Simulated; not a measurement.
For rutile RuO₂, LDA (PAW) gives:

| Property | Result |
|---|---|
| lattice constant a | 4.427 Å |
| lattice parameter c | 3.073 Å |
| bulk modulus B0 | 301 GPa |
| cohesive energy | 6.86 eV/atom |

What does r²SCAN+rVV10 (plane waves, PAW) give for the same quantities?


- lattice constant a: 4.466 Å (rises by 0.9 %)
- lattice parameter c: 3.105 Å (grows by 1.0 %)
- bulk modulus: 287 GPa (falls by 4.7 %)
- cohesive energy: 5.36 eV/atom (falls by 1.50 eV/atom)

For comparison: lattice constant a 4.497 Å (measured, room temperature, no zero-point or thermal correction; as tabulated in Hiroi (2015), arXiv:1503.02262); lattice parameter c 3.105 Å (measured, room temperature, no zero-point or thermal correction; as tabulated in Hiroi (2015), arXiv:1503.02262); bulk modulus 270 GPa (measured, room temperature, not corrected to a static lattice; as tabulated in LI and ZENG (2008), arXiv:0807.3251).

Changes are worked out from the printed values.

Unless a cell is named, each level is at its own relaxed cell (LDA 10.04, r²SCAN+rVV10 10.32 Å³/atom).

The crystal itself was run without spin with LDA, r²SCAN+rVV10; a magnetic state was not tried in these runs.

The program's density-functional and Hartree–Fock values are scalar-relativistic unless marked +SOC, with PAW data made under PBE.
